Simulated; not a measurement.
**WC, response to strain**

Base system: WC (space group P-6m2, No. 187; relaxed with 0.1 eV smearing).

```xyz
2
Lattice="2.8991 0.0000 0.0000 -1.4496 2.5107 0.0000 0.0000 0.0000 2.8268" Properties=species:S:1:pos:R:3 pbc="T T T"
W      0.0000     0.0000     0.0000
C      0.0000     1.6738     1.4134
```

Cartesian axes are those of the cell as printed.

Strains are applied to the cell and any free atomic positions relax; under biaxial strain the out-of-plane vector relaxes too.

Method: PBEsol, PAW, 420 eV (no spin-orbit coupling).

Candidates:
(a) biaxial strain −2.00 %, plane normal [001], relaxed out of plane
(b) biaxial strain +2.00 %, plane normal [001], relaxed out of plane
(c) biaxial strain +1.50 %, plane normal [001], relaxed out of plane
(d) biaxial strain +2.50 %, plane normal [001], relaxed out of plane
(e) biaxial strain +1.00 %, plane normal [001], relaxed out of plane

Notes on the quantities. in-plane stress: mean in-plane stress (compression positive).

**Question.** Order them by in-plane stress, lowest first.

**Answer.** (d) biaxial strain +2.50 %, plane normal [001], relaxed out of plane (-20.4 GPa), (b) biaxial strain +2.00 %, plane normal [001], relaxed out of plane (-16.6 GPa), (c) biaxial strain +1.50 %, plane normal [001], relaxed out of plane (-12.8 GPa), (e) biaxial strain +1.00 %, plane normal [001], relaxed out of plane (-8.7 GPa), (a) biaxial strain −2.00 %, plane normal [001], relaxed out of plane (+19.8 GPa)

No phonon test of stability was made. The final runs are not spin-polarised.
